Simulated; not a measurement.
The reference is NbN in the rock salt structure (space group Fm-3m, No. 225; relaxed with 0.1 eV smearing).

```
CELL_PARAMETERS angstrom
      0.00000     2.21098     2.21098
      2.21098     0.00000     2.21098
      2.21098     2.21098     0.00000
ATOMIC_POSITIONS crystal
  N  0.00000 0.00000 0.00000
  Nb 0.50000 0.50000 0.50000
```

Cartesian axes are those of the cell as printed.

Level of theory: PBE (PAW; 420 eV plane waves; spin-orbit coupling left out), earlier PAW set.

Before the change:

The shortest interatomic distance is 2.211 Å.

One thing is altered: uniaxial stress, 2 GPa tension along x, with the cell and atoms free to relax against it.

**Question.** Predict the new secant Young's modulus along x.

**Answer.** The secant Young's modulus along x comes out as 580 GPa.

**Question.** What happens to the shortest interatomic distance?

**Answer.** The shortest interatomic distance hardly moves (2.211 Å against 2.210 Å).

Load acts through the strain it causes; cell and atoms are relaxed under it. Beyond what the load breaks, stability against distortions was not tested. All final runs are without spin polarisation.
